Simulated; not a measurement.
# P: P vacancy

The reference is an 8-atom supercell of P in the black-P type structure (space group Cmce, No. 64; a = 3.322 Å, b = 10.195 Å, c = 4.163 Å; layered, stacked along the Cartesian y axis) at its relaxed geometry.

The change: a neutral P vacancy, atoms relaxed at fixed cell, starting from a slightly rattled geometry.

The values are results of PBE-D3(BJ)/PAW, without spin-orbit coupling, not measurements. k-mesh 7×7×7 (Γ-centred); smearing 0.05 eV (Fermi–Dirac).

```yaml
pressure: -3.3 GPa (base 0.0 GPa)
largest_displacement_of_a_host_atom_from_its_site_in_the_perfect_cell: 0.76 Å
mean_distance_from_the_defect_site_to_its_nearest_host_atoms: 1.96 Å (base 2.23 Å)
```

Final structure:

```
P
1.0
    1.66122    -5.09748     0.00000
    3.32244     0.00000    -4.16301
    3.32244     0.00000     4.16301
P
7
Direct
  0.80358   0.51169   0.58957
  0.14984   0.01004   0.98768
  0.22504   0.49338   0.42462
  0.82911   0.07230   0.38109
  0.79911   0.54962   0.01061
  0.18353   0.93018   0.52626
  0.22396   0.41370   0.99520
```

In so small a cell the defect repeats every few ångströms: this is an ordered compound, not a dilute defect. The defect cell is not spin-polarised.
